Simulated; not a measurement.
**A computed series for SiC: thickness series**

Base system: SiC in the zinc blende structure (space group F-43m, No. 216; a = 4.380 Å). Axes: x, y, z lie along the cube axes.

Free-standing slabs (2 atom(s) a layer) normal to [110] with 15 Å of vacuum; in-plane cell held at bulk.

Method: plane-wave PAW DFT at the PBE level (unnamed code 420 eV), scalar-relativistic without spin-orbit coupling.

Candidates:
(a) 4 layers
(b) 1 layer
(c) 6 layers

Before the change:

| Item | Value |
|---|---|
| Band gap | 1.37 eV |

### Question
Order them by band gap, lowest first.

### Answer
(b) 1 layer (zero), (c) 6 layers (0.46 eV), (a) 4 layers (0.67 eV)

Whether these cells are dynamically stable was not tested. The final runs are not spin-polarised. The zero or small gap of SiC can change with the level of theory.
